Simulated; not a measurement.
Levels about the gap of amorphous silicon oxynitride (Si24O36N8) (68 atoms in a cell of 983 Å³, 2.30 g/cm³; zone centre alone, so wide bands show as single levels with stretches between that a denser mesh fills), at the geometry that PBE relaxed, where it gives 0.1 GPa on a denser mesh. The participation number counts the atoms over which a state spreads; weights are charges in smoothed Voronoi cells. The levels come from a single point, so bond lengths are those of that geometry. Method of the levels: PBE, scalar-relativistic without spin-orbit coupling. Sampling: the zone centre alone; Fermi-Dirac width 0.02 eV; no spin polarisation. At PBE the levels at the filled edge of the gap are localised (band-tail or defect states), and the nearest filled and empty levels that each cover more than five atoms lie 4.2 eV apart at the zone centre; the filled one of these, at about 6 atoms, is still far from spread over the cell.

A CHGNet melt-quench gave the starting glass, which DFT then relaxed. O and N atoms were pushed apart under 1.9 Å during the dynamics, to hinder bonds among them. The hot cell started wider than the set density and was brought back towards it in steps. It is the lowest in DFT energy of 2 quenches. It is a model cell: composition and starting density were chosen by hand, and all elements were melted together. No dispersion term was used. A short ab initio anneal came between quench and relaxation. Its density started from a set value of 2.36 and ended at 2.30 g/cm³. The quench (nominally 600 K/ps over its main leg) was far faster than any real one, so the model tends to hold more defects than a real film. A cell of this size samples the disorder only roughly. Volume and shape were free in the relaxation.

```csv
"E - E(highest filled), eV",filling,participation number,largest on,weight N,weight Si,weight O
-1.31,filled,5.0,"N, 3 neighbours",0.57,0.09,0.34
-1.09,filled,7.3,"N, 3 neighbours",0.61,0.09,0.31
-0.89,filled,6.2,"N, 3 neighbours",0.72,0.09,0.19
-0.60,filled,2.9,"N, 2 neighbours",0.73,0.11,0.16
-0.52,filled,2.1,"N, 2 neighbours",0.73,0.15,0.12
-0.23,filled,2.2,"N, 2 neighbours",0.73,0.12,0.15
0.00,filled,2.1,"N, 2 neighbours",0.78,0.13,0.09
3.30,empty,52.9,"Si, 4 neighbours",0.14,0.37,0.49
4.14,empty,8.7,"Si, 4 neighbours",0.25,0.54,0.20
4.58,empty,19.3,"Si, 4 neighbours",0.12,0.46,0.42
4.91,empty,22.8,"Si, 4 neighbours",0.15,0.45,0.40
5.01,empty,38.3,"Si, 4 neighbours",0.17,0.40,0.43
5.19,empty,29.5,"Si, 4 neighbours",0.23,0.47,0.30
5.26,empty,34.4,"Si, 4 neighbours",0.13,0.42,0.45
```

Most localised among these is the filled level at -0.52 eV, on a N atom, which has 2 neighbours (Si 1.61 Å, Si 1.64 Å).
